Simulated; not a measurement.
# What 3 layers does to C

Take C in the graphite type structure (space group P6_3/mmc, No. 194; a = 2.4650 Å, c = 6.7289 Å; layered, stacked along the Cartesian z axis) as the base.

Modification: a free-standing slab of 3 layers (6 atoms, 2 a layer) is cut normal to the stacking axis, with 15 Å of vacuum and the in-plane cell relaxed.

Computed with PBE-D3(BJ), no spin-orbit coupling, earlier PAW set. Settings: 15×15×1 k-points, 0.05 eV Fermi–Dirac smearing, for the changed cell.

The shortest interatomic distance remains 1.423 Å and the band gap stays zero. The excess energy per area of both faces (slab less bulk energy over the cell's area: twice a surface energy) comes out as 0.4 J/m² (uncertain by up to 0.2 J/m²) and the in-plane lattice parameter a remains 2.465 Å.

Final structure:

```
C
1.0
    2.46522     0.00000     0.00000
    1.23261     2.13494     0.00000
    0.00000     0.00000    21.72886
C
6
Cartesian
  0.00000   0.00000   7.47605
  2.46522   1.42330   7.47557
  0.00000   0.00000  10.86443
  1.23261   0.71165  10.86443
  0.00000   0.00000  14.25281
  2.46522   1.42330  14.25329
```

Slab and bulk use different k-meshes, which limits the precision of the excess energy. No phonon test of stability was made.
